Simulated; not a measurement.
## What biaxial strain +0.83 %, plane normal [111], relaxed out of plane does to PbS

Take PbS in the rock salt structure (space group Fm-3m, No. 225; a = 5.975 Å) as the base. Axes: x, y, z lie along the cube axes.

Modification: biaxial strain +0.83 %, plane normal [111], relaxed out of plane (Cartesian); in-plane vectors clamped, the third vector and the atoms free.

All numbers come from r2SCAN, no spin-orbit coupling. Settings: 10×10×10 k-points, 0.05 eV Fermi–Dirac smearing.

- Volume per atom = 26.87 Å³ (base 26.66 Å³)
- Space group = R-3m (No. 166) (base Fm-3m (No. 225))
- Shortest interatomic distance = 2.995 Å (base 2.987 Å)
- Energy relative to the base (free energy F) = +1.0 meV/atom
- Pressure (mean of the normal stresses, compression positive) = -4.6 kbar (base -0.1 kbar)
- Band gap = 0.61 eV (base 0.69 eV)
- Gap character = indirect, L → T
- Smallest direct gap = 0.70 eV (base 0.69 eV)
- Electron mass = 0.19 mₑ along k, 0.17 mₑ across (at T, the base's L along [111]) (base 0.19 mₑ along k, 0.17 mₑ across (at L))
- Hole mass = 0.24 mₑ along k, 0.13 mₑ across (at L)
- Valley order (the lowest conduction-band minima on the path, energy above the VBM, named in the base's zone) = L along [111] 0.61 eV; L along [1-11] 0.72 eV; a point along [01-1], about 0.6 Å⁻¹ from Γ 1.64 eV (base L along ⟨111⟩ 0.69 eV; a point along ⟨110⟩, about 0.6 Å⁻¹ from Γ 1.58 eV)
- Out-of-plane strain = -0.87 %
- Ratio −ε⊥/ε∥ = 1.05
- Mean in-plane stress (compression positive) = -0.7 GPa

Final structure (turned so that z lies along the plane normal):

```xyz
2
Lattice="4.2598 0.0000 0.0000 2.1299 3.6891 0.0000 2.1299 -1.2297 3.4195" Properties=species:S:1:pos:R:3 pbc="T T T"
Pb     0.0000     0.0000     0.0000
S      2.1299     1.2297     1.7098
```

Spin-orbit coupling, missing from the scalar runs, can matter with Pb. Masses are band curvatures over ±0.01 Å⁻¹ around the edge. Along k means along the line from Γ to the band edge. Stability against distortions was not tested. Labels are those of the standard path for the cell's own space group.
